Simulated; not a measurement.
Consider C in the diamond structure (space group Fd-3m, No. 227; a = 3.5716 Å). Axes: x, y, z lie along the cube axes.

Calculations: PBE, scalar-relativistic without spin-orbit coupling.

For the base:

| Item | Result |
|---|---|
| Valley order | a point along ⟨100⟩, about 1.2 Å⁻¹ from Γ 4.13 eV |

Now apply this change: the cell is stretched by 0.50 % along z with no lateral relaxation, atoms relaxed at fixed cell.

Q: Estimate the effect on the valley order and energy relative to the base.

A: The valley order (the lowest conduction-band minima on the path, energy above the VBM, named in the base's zone) becomes a point along [100], about 1.3 Å⁻¹ from Γ 4.06 eV; a point along [001], about 1.2 Å⁻¹ from Γ 4.17 eV (base: a point along ⟨100⟩, about 1.2 Å⁻¹ from Γ 4.13 eV); the energy rises by 0.5 meV/atom.

The levels and masses belong to the bands next to the band gap. The cells carry an imposed strain or load. Stability against distortions was not tested.
